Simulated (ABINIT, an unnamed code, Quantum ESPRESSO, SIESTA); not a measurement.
**TiN (Fm-3m, 2 atoms in the cell) computed with different codes at matched settings**

Self-consistent single point.

```
CELL_PARAMETERS angstrom
      0.00000     2.14141     2.14141
      2.14141     0.00000     2.14141
      2.14141     2.14141     0.00000
ATOMIC_POSITIONS crystal
  Ti 0.00000 0.00000 0.00000
  N  0.50000 0.50000 0.50000
```

Shared settings, as the unnamed code writes them: kpoints.mp_grid.grid = 17 17 17; scf.occupations.method = fermi_dirac; scf.occupations.width = 0.0037 Ry. Potentials and cutoffs stand in the table.

```csv
code,model,pressure (GPa),cutoff
unnamed code,"LDA (PW92), default PAW files made with PBE",-21.99,30.9 Ry
SIESTA,"LDA PW92, numerical atomic orbitals DZP, PseudoDojo LDA standard norm-conserving potentials (rewritten from UPF to PSML)",-22.77,grid 300 Ry
Quantum ESPRESSO,"LDA (PZ), GBRV 1.5 ultrasoft (LDA) pseudopotentials",-21.02,50 Ry
ABINIT,"LDA (PW92), norm-conserving pseudopotentials (PseudoDojo nc-sr-04 LDA standard)",-21.23,84 Ry
```

Spin polarisation is off in all runs, which suits rocksalt TiN, a non-magnetic metal.

The spread over the programs that give each value: pressure within 1.75 GPa.

SIESTA uses small atom-centred bases, whose incompleteness enters pressures, forces and empty levels differently from a plane-wave cutoff. The unnamed code's pressure is given at a fixed set of plane waves, as the other plane-wave codes print theirs; with its correction for the finite basis it is -21.35 GPa (the shift of 0.64 GPa shows how far the cutoff is from converged). The same LDA comes in different parametrisations, which differ slightly. In the pressure, SIESTA (by 1.54) lies more than 1 GPa from the median of the plane-wave programs.

The starting cell comes from a database of computed structures (which also holds hypothetical and non-ambient phases and stackings), without a prior relaxation at this level. Its lattice was rescaled by a random factor within 2.5 % of one.

Left out of this page: GPAW, Elk and FLEUR (not drawn, or without a comparable value).

Keys are those of the unnamed code.
